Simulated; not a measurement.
A zone-centre phonon calculation of Cr₃Ge (Pm-3n, 8 atoms in the cell) with the program.

Method: LDA (PW92), PAW files made with PBE (plane waves).

```
Cr3Ge
1.0
    4.54985     0.00000     0.00000
    0.00000     4.54985     0.00000
    0.00000     0.00000     4.54985
Cr Ge
6 2
Direct
  0.25000   0.00000   0.50000
  0.75000   0.00000   0.50000
  0.50000   0.75000   0.00000
  0.50000   0.25000   0.00000
  0.00000   0.50000   0.75000
  0.00000   0.50000   0.25000
  0.00000   0.00000   0.00000
  0.50000   0.50000   0.50000
```

Reference input (self-consistent single point, DFT, PBEsol, plane waves, PAW files made with PBE): basis.ecutwfc = 420 eV; kpoints.mp_grid.grid = 5 5 5; hamiltonian.xc = pbesol; hamiltonian.pseudopotentials = {kind: paw} (an earlier, softer set of the program's PAW files); scf.occupations.method = gaussian; scf.occupations.width = 0.272 eV. This run's input differs from it in these lines:

Input:
```diff
@@ -19,3 +19,3 @@
 hamiltonian:
-  xc: pbesol
+  xc: lda
   pseudopotentials: { paw: { folder: ./paw }, kind: paw }
@@ -23,6 +23,4 @@
   occupations: { method: gaussian, width: 0.272 }
-output:
-  forces: true
-  eigenvalues: true
-  stress: true
+phonons:
+  method: dfpt
```

Output (repeated stretches shortened):

```
SCF iter   1: F=—  HF=-28379.427141 eV  |F-HF|=—  |Δ(HF+E_count)|=         —  Δρ=1.97e-1  dr2=3.06e1  ethr=3.10e-3  ⟨swp⟩=5.0  Hψ=5778  notcnv=0
all-band conjugate gradients solve this SCF's bands
preconditioner: auto → Kerker (q_TF=auto, 2.808 Å⁻¹)
SCF iter   2: F=—  HF=-28372.145366 eV  |F-HF|=—  |Δ(HF+E_count)|=    7.28e0  Δρ=5.12e-2  dr2=2.00e0  ethr=3.10e-3  ⟨swp⟩=4.7  Hψ=10518  notcnv=0
   [... lines left out ...]
SCF iter   9: F=—  HF=-28371.336113 eV  |F-HF|=—  |Δ(HF+E_count)|=   1.17e-5  Δρ=5.96e-6  dr2=1.44e-8  ethr=7.78e-10  ⟨swp⟩=2.0  Hψ=2545  notcnv=0  defer=262
SCF iter  10: F=—  HF=-28371.336113 eV  |F-HF|=—  |Δ(HF+E_count)|=   9.54e-9  Δρ=1.17e-6  dr2=6.62e-10  ethr=1.29e-11  ⟨swp⟩=2.1  Hψ=3115  notcnv=0  defer=262
SCF iter  11: F=—  HF=-28371.336113 eV  |F-HF|=—  |Δ(HF+E_count)|=  8.00e-11  Δρ=4.68e-7  dr2=1.40e-10  ethr=1.00e-12  ⟨swp⟩=2.0  Hψ=2876  notcnv=0  defer=262
SCF iter  12: F=-28371.336113 eV  HF=-28371.336113 eV  |F-HF|=7.28e-12  |Δ(HF+E_count)|=  4.37e-11  Δρ=6.28e-8  dr2=2.24e-12  ethr=1.00e-12  ⟨swp⟩=8.9  Hψ=9568  notcnv=0
SCF 1 converged in 12 iterations: F = -28371.336113 eV  dr2 = 2.24e-12
DFPT response loops at Γ: preconditioner auto → Kerker (q_TF=auto, 2.808 Å⁻¹) (partly filled bands, converged f_vac=0.000) …
Free energy (F): -28371.336113 eV
Internal energy: -28371.115410 eV  (E = F + TS)
E sigma→0 (E₀):  -28371.225762 eV
Entropy (-TS):   -0.220704 eV (-27.588 meV/atom)
Fermi energy:    18.841731 eV
--- Phonons (Γ-DFPT): 3 representative perturbations + reference, on 27 of 125 k-points (Σ response iterations 11) ---
  k mesh reduced under 4 symmetry operations, with k and −k counted as one. Each operation leaves every solved displacement unchanged or reverses it
  ASR residual: 4.551e-5 → 0.000e0 eV/Å²; symmetrization residual: 6.079e-6 eV/Å²
  ASR residual per site (eV/Å²): 2.90e-5 2.90e-5 2.90e-5 2.90e-5 2.90e-5 2.90e-5 4.55e-5 4.55e-5
  Γ frequencies (cm⁻¹): 0.00 0.00 0.00 150.45 150.45 150.45 192.42 192.42 192.42 225.26 229.51 229.51 266.89 266.89 266.89 269.47 269.47 269.47 274.78 274.78 274.78 309.51 309.51 309.51
  non-analytic LO–TO correction: not included (Born effective charges unavailable; polar crystals: no LO–TO splitting at Γ)
```

The run converged in 12 iterations. 

Summary of the result:
- Free energy E − TS (on the zero of these files): -28371.3361 eV
- Fermi level (on the code's own zero): 18.84 eV
- Zone-centre frequencies (cm⁻¹; negative means imaginary): 0, 0, 0, 150, 150, 150, 192, 192, 192, 225, 230, 230, 267, 267, 267, 269, 269, 269, 275, 275, 275, 310, 310, 310

The starting cell comes from a database of computed structures (which also holds hypothetical and non-ambient phases and stackings), without a prior relaxation at this level. Its lattice was rescaled by a random factor within 2.5 % of one. Spin polarisation is off.

Cost on one core of a shared machine: roughly 90 s.
